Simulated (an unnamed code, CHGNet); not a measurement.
**ZrSi₂ (Cmcm, No. 63): properties by level of theory**

Reference values: formation enthalpy -0.625 ± 0.02 eV/atom (measured, 298 K, copied from a table, unchecked, no zero-point or thermal correction; as tabulated in Wang et al. (2021), doi:10.1038/s41598-021-94550-5).

```tsv
level (code)	volume per atom (Å³/atom)	formation enthalpy (eV/atom)
CHGNet 0.3.0 (CHGNet)	…	-0.699
LDA (unnamed code)	16.02	-0.761
r²SCAN (unnamed code)	…	-0.662
```

Complete the blanks.


- CHGNet 0.3.0 (CHGNet), volume per atom (Å³/atom): 16.89
- r²SCAN (unnamed code), volume per atom (Å³/atom): 16.75

Machine-learned potentials (CHGNet 0.3.0) are trained on DFT data, which may include these solids.

Caveats: the energies of CHGNet 0.3.0 hold corrections fitted to measured formation enthalpies (CHGNet 0.3.0); the relaxation could not lower the start's symmetry, so the cell can be a saddle point above a distorted one (CHGNet 0.3.0, LDA, r²SCAN). The unnamed code's density-functional and Hartree–Fock values are scalar-relativistic unless marked +SOC, with PAW data made under PBE.

The computed numbers hold no vibrational or temperature effects.
